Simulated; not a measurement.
# Cohesive energy of RuAl (model structure, Pm-3m, No. 221) at several levels of theory

No measured value is used here.

```
level (code)     value (eV/atom)  cell (Å³/atom)
---------------  ---------------  --------------
PBE                   ?           13.55
PBEsol             6.42           13.18
r²SCAN             5.66           13.27
```

### Question
Complete the blanks.

### Answer

- PBE, value (eV/atom): 5.73

PBE, PBEsol, r²SCAN: the crystal was run without spin polarisation, so a magnetic state can have been missed; the free atoms were run with it (Ru 4 μB, Al 1 μB). Each level is taken at its own relaxed cell. Cutoffs differ between the levels. The program's density-functional and Hartree–Fock values are scalar-relativistic unless marked +SOC, with PAW data made under PBE.

A model structure was made by putting elements into a prototype or built by hand; it is no filed structure, need not be a known phase, and can be a saddle point held by its symmetry.
